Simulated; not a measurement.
HfC: response to strain

The parent structure is HfC in the rock salt structure (space group Fm-3m, No. 225; a = 4.651 Å; relaxed with 0.1 eV smearing). Axes: x, y, z lie along the cube axes.

Strains are applied to the cell and any free atomic positions relax; under biaxial strain the out-of-plane vector relaxes too.

All numbers come from PBE (plane waves to 420 eV, PAW, without spin-orbit coupling).

Candidates:
(a) biaxial strain −0.50 %, plane normal [001], relaxed out of plane
(b) biaxial strain +2.00 %, plane normal [001], relaxed out of plane
(c) biaxial strain −2.50 %, plane normal [001], relaxed out of plane
(d) biaxial strain +1.00 %, plane normal [001], relaxed out of plane
(e) biaxial strain +3.00 %, plane normal [001], relaxed out of plane

Problem. Order them by out-of-plane strain, highest first.

Solution. (c) biaxial strain −2.50 %, plane normal [001], relaxed out of plane (+1.06 %), (a) biaxial strain −0.50 %, plane normal [001], relaxed out of plane (+0.21 %), (d) biaxial strain +1.00 %, plane normal [001], relaxed out of plane (-0.40 %), (b) biaxial strain +2.00 %, plane normal [001], relaxed out of plane (-0.78 %), (e) biaxial strain +3.00 %, plane normal [001], relaxed out of plane (-1.16 %)

No phonon test of stability was made. The final runs are not spin-polarised.

The program is an electronic-structure code.
